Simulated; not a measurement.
# Response to strain in ZrSe2

The parent structure is ZrSe2 in the CdI2 type structure (space group P-3m1, No. 164; a = 3.6598 Å, c = 5.8412 Å; layered, stacked along the Cartesian z axis; relaxed with 0.1 eV smearing). Axes: x lies along a and z along c of the hexagonal cell.

The strain is applied along z with the in-plane cell held fixed, and any free atomic positions relax.

Calculations: PBEsol-D3(BJ), no SOC. At this level the unstrained cell is a semimetal (bands overlap by 0.39 eV), whereas real ZrSe2 is a semiconductor with a larger cell, so the stiffness here is that of a too compact, gapless state.

Notes on the quantities. energy relative to the base: free energy F.

| uniaxial strain ε_zz (%) | energy relative to the base (meV/atom) |
|---|---|
| 0 | 0.0 |
| 0.5 | 0.1 |
| 1 | ? |
| 1.5 | 1.2 |
| 2 | 2.1 |
| 2.5 | 3.2 |
| 3 | 4.4 |

**Question.** Fit ΔE = Aε² + Bε³ (ε in %) to the rows shown and predict the withheld row.

**Answer.** Least squares on the printed values gives A = 0.593 and B = -0.034 meV/atom (largest residual 0.0 meV/atom); this predicts 0.6 meV/atom, and the run gives 0.6 meV/atom, in agreement.

No phonon test of stability was made. All final runs are without spin polarisation.
